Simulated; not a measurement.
The parent structure is Ag$_{2}$O (space group Pn-3m, No. 224; a = 4.812 Å). Axes: x, y, z lie along the cube axes.

Calculations: plane-wave PAW DFT at the PBE level (unnamed code 420 eV), no SOC.

Base values:

Pressure: 0.0 GPa
Volume per atom: 18.58 Å³

The change: biaxial strain −0.50 %, plane normal [111], relaxed out of plane (Cartesian); in-plane vectors clamped, the third vector and the atoms free.

Question: Estimate the effect on the valley order.

Answer: The valley order (the lowest conduction-band minima on the path, energy above the VBM, named in the base's zone) amounts to a point along [01-1], about 0.1 Å⁻¹ from Γ 0.02 eV; a point along [110], about 0.1 Å⁻¹ from Γ 0.02 eV; a point along [010], about 0.1 Å⁻¹ from Γ 0.02 eV; a point along [111], about 0.1 Å⁻¹ from Γ 0.03 eV.

Question: Estimate the effect on the pressure.

Answer: The pressure (mean of the normal stresses, compression positive) is still 0.0 GPa.

Question: Predict the new energy relative to the base.

Answer: The energy stays essentially unchanged.

Question: What does the calculation give for the volume per atom after the change?

Answer: The volume per atom hardly moves (18.58 Å³ against 18.57 Å³).

Whether these cells are dynamically stable was not tested. No Hubbard U is applied, and correlation can decide whether such a compound is a metal. All final runs are without spin polarisation.
